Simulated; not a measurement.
Antifluorite Li₂Te was calculated with PBE0 (plane waves, PAW).

Output (set-up and result lines):

```
WARN output.stress: scf.exx.energy_threshold = 1e-6 eV is looser than the 3e-8 eV advised for a stress under a hybrid functional (1e-8 eV for each atom of the …
Crystal: 3 atoms, lattice volume = 66.365 Å³
Basis set: ecut = 460 eV, 1459 PW (Γ), exchange–correlation on 64×64×64 points (8 copies of the dense FFT grid, shifted against one another)
Bands: 15, of which v1, the nominal top of the filled ones, is band 11 counted from 1 (10 counted from 0)
Symmetry: 48 space group operations
Space group: Fm-3m (ITA 225), of the structure as read, at distance tolerance 4.0e-5 Å
k-points: 29 of 512
Functional: x = pbe(κ = 0.804, μ = 0.2195149727645171), c = pbe(β = 0.06672455060314922), warm-up for x = 0.75 pbe(κ = 0.804, μ = 0.2195149727645171) + 0.25 exact, c = pbe(β = 0.06672455060314922)
SCF iter   1: F=—  HF=-7392.461375 eV  |F-HF|=—  |Δ(HF+E_count)|=         —  Δρ=8.75e-4  dr2=1.10e-3
SCF iter   2: F=-7392.461480 eV  HF=-7392.461441 eV  |F-HF|=3.87e-5  |Δ(HF+E_count)|=   6.67e-5  Δρ=2.84e-4  dr2=4.98e-5
Crystal: 3 atoms, lattice volume = 66.365 Å³
Initial density: handed on by an earlier stage of this run
Functional: x = 0.75 pbe(κ = 0.804, μ = 0.2195149727645171) + 0.25 exact, c = pbe(β = 0.06672455060314922)
  ...
Crystal: 3 atoms, lattice volume = 66.365 Å³
SCF iter   5: F=—  HF=-7396.543787 eV  |F-HF|=—  |Δ(HF+E_count)|=   1.98e-9  Δρ=1.09e-7  dr2=3.83e-10
SCF iter   6: F=-7396.543787 eV  HF=-7396.543787 eV  |F-HF|=1.56e-10  |Δ(HF+E_count)|=   1.99e-9  Δρ=3.79e-7  dr2=2.46e-10
SCF 3 converged in 6 iterations: F = -7396.543787 eV  dr2 = 2.46e-10
Free energy (F): -7396.543787 eV
Internal energy: -7396.543787 eV  (E = F + TS)
E sigma→0 (E₀):  -7396.543787 eV
Fermi energy:    5.136262 eV
--- Forces (eV/Å), atoms counted from 1 ---
  atom   1  Li     0.00000000     0.00000000    -0.00000000
  atom   2  Li     0.00000000     0.00000000    -0.00000000
  atom   3  Te    -0.00000000     0.00000000     0.00000000
--- Stress (GPa, compression-positive) ---
        0.731540       0.000000      -0.000000
       -0.000000       0.731540       0.000000
       -0.000000       0.000000       0.731540
  P = ⅓ Tr σ = 0.7315 GPa (7.315 kbar)
```

Q: Write an input file that could have produced this run (the log leaves some choices open).

A: Several could match; the one computed here: 
Input:
```yaml
crystal:
  lattice:
    - [0.0, 3.2134315245, 3.2134315245]
    - [3.2134315245, 0.0, 3.2134315245]
    - [3.2134315245, 3.2134315245, 0.0]
  atoms:
    - { symbol: Li, position: [0.25, 0.25, 0.25] }
    - { symbol: Li, position: [0.75, 0.75, 0.75] }
    - { symbol: Te, position: [0.0, 0.0, 0.0] }
basis:
  ecutwfc: 460
  ecutrho_ratio: 4
  xc_grid: 2
kpoints:
  mp_grid: { grid: [8, 8, 8] }
hamiltonian:
  xc: pbe0
  dispersion: none
  pseudopotentials: { kind: paw }
scf:
  occupations: { method: fermi_dirac, width: 0.01 }
  convergence: { dr2_threshold: 0.0000000003 }
output:
  forces: true
  stress: true
  eigenvalues: true
```

The cell is one volume of an energy–volume scan, off the minimum.

The PAW data were made under PBE.
